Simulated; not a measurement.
ZnS under load (space group I-4m2), the program with PBE with spin-orbit coupling, rigid bands. Condition of this run: biaxial stress in (001) of -1 GPa (compression positive) (the target of the relaxation). Band gap 2.12 eV, N_c = 2.02e18 cm⁻³ and N_v = 1.92e19 cm⁻³ at 300 K, conductivity masses along y (a = (0.00, 2.71, 2.64) Å; b = (2.71, 0.00, 2.64) Å; c = (2.71, 2.71, 0.00) Å) of 0.187 mₑ (electrons) and 0.807 mₑ (holes). Take k_BT = 0.02585 eV.

Question: Find the intrinsic carrier density and the intrinsic Fermi level.

Answer: n_i = √(N_c N_v) exp(−E_g/2k_BT) = 6.23e18 × exp(−41.00) = 9.7e0 cm⁻³. The level lies (k_BT/2) ln(N_v/N_c) = 29 meV from mid-gap (positive towards the conduction band). Each 0.1 eV added to the gap lowers n_i by a factor of 6.9.

Question: What thermal injection velocity √(2k_BT/πm) limits a ballistic channel along the direction named?

Answer: 1.24e7 cm/s for electrons and 5.99e6 cm/s for holes, a ratio of √(m_h/m_e) = 2.08, for dilute carriers.

Rigid bands with the computed gap; masses take one relaxation time for all states. Geometry: cell and atoms relaxed with PBEsol.
